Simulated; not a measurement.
A structure of AlN 3C slid on a shuffle plane (in a parent form that need not be the stable one) off equilibrium:

```yaml
crystal:
  lattice:
    - [3.11347, 0.00000, 0.00000]
    - [-1.55674, 2.69635, 0.00000]
    - [0.00000, 0.89878, 15.25283]
  atoms:
    - { symbol: Al, position: [0.00000, 0.00000, 0.00000] }
    - { symbol: N, position: [0.97917, 0.95833, 0.12500] }
    - { symbol: Al, position: [0.30555, 0.61111, 0.16667] }
    - { symbol: N, position: [0.28472, 0.56944, 0.29167] }
    - { symbol: Al, position: [0.61111, 0.22222, 0.33333] }
    - { symbol: N, position: [0.59028, 0.18056, 0.45833] }
    - { symbol: Al, position: [0.91667, 0.83333, 0.50000] }
    - { symbol: N, position: [0.89583, 0.79167, 0.62500] }
    - { symbol: Al, position: [0.22222, 0.44444, 0.66667] }
    - { symbol: N, position: [0.20139, 0.40278, 0.79167] }
    - { symbol: Al, position: [0.52778, 0.05556, 0.83333] }
    - { symbol: N, position: [0.67361, 0.34722, 0.95833] }
```

Computed with PBE (plane waves to 420 eV, PAW). No spin–orbit coupling. Its k-point mesh 9×9×2, Fermi–Dirac width 0.01 eV.

What forces act on the atoms (eV/Å, in the order given)?


```tsv
atom	Fx	Fy	Fz
Al1	0.000	0.106	0.242
N2	0.000	-0.068	0.062
Al3	0.000	0.006	-0.052
N4	0.000	-0.005	0.047
Al5	0.000	0.001	-0.047
N6	0.000	0.000	0.047
Al7	0.000	0.003	-0.048
N8	0.000	0.016	0.045
Al9	0.000	-0.010	-0.077
N10	0.000	-0.134	-0.118
Al11	0.000	1.058	0.603
N12	0.000	-0.974	-0.705
```
